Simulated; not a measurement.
Take CoO in the rock salt structure (space group Fm-3m, No. 225; a = 4.2478 Å; ferromagnetic) as the base.

Calculations: PBE (plane waves to 420 eV, PAW, no spin-orbit coupling).

Before the change:

Magnetic state: ferromagnetic
Shortest interatomic distance: 2.124 Å

Now apply this change: cell and atoms relaxed at a pressure of 0.3 GPa.

**Question.** How does this affect the magnetic state?

**Answer.** The magnetic state stays ferromagnetic.

**Question.** Estimate the effect on the shortest interatomic distance.

**Answer.** The shortest interatomic distance stays essentially unchanged (2.124 Å against 2.123 Å).

Load acts through the strain it causes; cell and atoms are relaxed under it. No phonon test of stability was made. No Hubbard U is applied and the magnetic state is the run's own (CoO ferromagnetic); other magnetic orders, which need larger cells, were not tried and can change the gap. In its common phase, real CoO is an antiferromagnetic insulator at low temperature.

The program is a quantum-chemistry and plane-wave code.
